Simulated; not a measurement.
## A computed series for AlN: alloy series

Start from AlN in the wurtzite structure (space group P6_3mc, No. 186).

Space group P6₃mc (No. 186); a = 3.114 Å, b = 3.114 Å, c = 4.983 Å, α = 90.00°, β = 90.00°, γ = 120.00°

```json
[
 {"atom": "Al", "site": "2b", "symmetry": "3m.", "x": "0.6667", "y": "0.3333", "z": "0.4964"},
 {"atom": "N", "site": "2b", "symmetry": "3m.", "x": "0.3333", "y": "0.6667", "z": "0.3784"}
]
```

The other end (x = 1) is AlAs in the wurtzite structure (space group P6_3mc, No. 186; a model cell, its experimental status unchecked): 22.83 Å³/atom, gap 1.64 eV; this end may not be an ambient phase.

As replaces a fraction x of N; each row is one arrangement (x, atoms in the cell, starting space group or random), fully relaxed. At x = 0.5 and 0.667 the relaxation moved Al atoms far from their wurtzite sites, so these rows show rebuilt structures and not a wurtzite alloy.

The values are results of PBEsol (PAW; 420 eV plane waves; scalar-relativistic without spin-orbit coupling), earlier PAW set, not measurements.

Notes on the quantities. deviation of the volume from the linear: Vegard-type) interpolation; mixing energy: to 0.01 eV only: unlike meshes or grids; against an end that may be hypothetical.

```json
[
 {"case": "base", "deviation of the volume from the linear": "–", "mixing energy": "–", "band gap": "4.10 eV", "density": "3.25 g/cm³"},
 {"case": "x(As) = 0.333, 12 atoms, P31m", "deviation of the volume from the linear": "-5.5 %", "mixing energy": "+0.310 eV/atom", "band gap": "0.51 eV", "density": "3.69 g/cm³"},
 {"case": "x(As) = 0.5, 12 atoms, Cm", "deviation of the volume from the linear": "-8.4 %", "mixing energy": "+0.37 eV/atom", "band gap": "zero", "density": "3.89 g/cm³"},
 {"case": "x(As) = 0.667, 12 atoms, P3m1", "deviation of the volume from the linear": "-2.3 %", "mixing energy": "+0.34 eV/atom", "band gap": "zero", "density": "3.71 g/cm³"},
 {"case": "x(As) = 0.75, 8 atoms, Cm", "deviation of the volume from the linear": "-3.8 %", "mixing energy": "+0.25 eV/atom", "band gap": "0.07 eV", "density": "3.79 g/cm³"},
 {"case": "x(As) = 0.833, 12 atoms, Cm", "deviation of the volume from the linear": "-2.6 %", "mixing energy": "+0.16 eV/atom", "band gap": "zero", "density": "3.76 g/cm³"}
]
```

Each cell is one ordered arrangement of few atoms, which overstates ordering effects compared with a random alloy. Whether these cells are dynamically stable was not tested. All final runs are without spin polarisation. This is not the structure that AlAs has at room temperature and ambient pressure. The zero or small gap of Al2AsN, Al3As2N, Al4As3N and Al6As5N can change with the level of theory.
